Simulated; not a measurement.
# zincblende BeTe (F-43m) under hydrostatic pressure

Cell and atoms are relaxed with r2SCAN to each stress (compression positive); bands and masses by r2SCAN with spin-orbit coupling, rigid bands (plane waves, PAW).

BeTe is modelled in the cubic space group F-43m (No. 216), the zinc blende structure, Pearson symbol cF8. Conventional cell: a = 5.6572 Å, b = 5.6572 Å, c = 5.6572 Å, α = 90.00°, β = 90.00°, γ = 90.00°. Be on 4a sees 4 Te at 2.450 Å (tetrahedral). Te on 4c is coordinated by 4 Be at 2.450 Å (tetrahedral). (Neighbours: up to the widest gap in distance over summed covalent radii, below 1.35, at either atom; cation-cation and far metal-metal contacts left out.)
(The calculation used a cell of 2 atoms; values per cell refer to that cell.)

```tsv
stress (GPa)	ln(V/V₀) (%)	gap (eV)	mean mₑ*
-2.00	3.62	2.175	0.39
0	0	2.087	0.38
2.00	-3.17	2.008	0.37
5.00	-7.30	1.897	0.36
10.00	-13.05	1.730	0.34
```

 Masses are conductivity masses at 300 K in electron masses, harmonic means over x, y and z.

**Question.** Estimate the bulk modulus from the two loads next to zero.

**Answer.** B ≈ −Δp/Δln V = 4.00 GPa/6.79 % = 59 GPa (r2SCAN), a mean over this interval.

**Question.** How fast does the gap move on either side of zero load?

**Answer.** Under tension, (2.175 − 2.087) eV over -2.00 GPa = -44 meV/GPa, or about 2.4 eV per unit ln V; under compression, (2.008 − 2.087) eV over 2.00 GPa = -40 meV/GPa, or about 2.5 eV per unit ln V. The two slopes part by 4 meV/GPa; gaps are resolved to about 0.01 eV, which allows 10 meV/GPa, so these rows don't tell them apart.

Masses are those of dilute carriers in rigid bands with one relaxation time, without polarons. Third decimals of gaps are kept for the arithmetic. Every relaxation keeps the zincblende phase (space group F-43m under this load), so a transition, a distortion that breaks the symmetry or fracture can't show.
